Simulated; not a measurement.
Given:

End structure of the (110) surface of silicon, B on one of 2 surface atoms, no caps (bottom of the slab: built like the top, H on every dangling bond, free):

```yaml
crystal:
  lattice:
    - [3.86787, 0.00000, 0.00000]
    - [0.00000, 5.47000, 0.00000]
    - [0.00000, 0.00000, 31.00000]
  atoms:
    - { symbol: Si, position: [0.00000, 0.99786, 0.30189] }
    - { symbol: Si, position: [0.50000, 0.75245, 0.30190] }
    - { symbol: Si, position: [0.50000, 0.49996, 0.36369] }
    - { symbol: Si, position: [0.00000, 0.25038, 0.36368] }
    - { symbol: Si, position: [0.00000, 0.00011, 0.42595] }
    - { symbol: Si, position: [0.50000, 0.75020, 0.42598] }
    - { symbol: Si, position: [0.50000, 0.50000, 0.48830] }
    - { symbol: Si, position: [0.00000, 0.25000, 0.48830] }
    - { symbol: Si, position: [0.00000, 0.00000, 0.55068] }
    - { symbol: Si, position: [0.50000, 0.75000, 0.55068] }
    - { symbol: Si, position: [0.50000, 0.50099, 0.61338] }
    - { symbol: Si, position: [0.00000, 0.24869, 0.61330] }
    - { symbol: Si, position: [0.00000, 0.99801, 0.67615] }
    - { symbol: Si, position: [0.50000, 0.74370, 0.67787] }
    - { symbol: B, position: [0.50000, 0.46201, 0.71929] }
    - { symbol: Si, position: [0.00000, 0.33476, 0.72310] }
    - { symbol: H, position: [0.00000, 0.15682, 0.26229] }
    - { symbol: H, position: [0.50000, 0.59334, 0.26232] }
```

Set-up: 18 atoms, 14.7 Å thick at the start with caps and adatoms; mesh 7x5x1; 0.025 eV smearing; dipole correction on; 4 atoms held, the rest relaxed; symmetry of the start imposed; spin-polarised, no spin-orbit, no U. The slab shows no gap on its mesh. The starting moment vanished. In PBE it is, or lies within 0.01 eV a 1x1 cell of, the lowest of the 2 structures of its composition computed so far; subsurface sites and larger cells were not tried.

Q: Estimate the work function of the top face that PBE run with an electronic-structure code returns for this input.

A: 4.44 eV
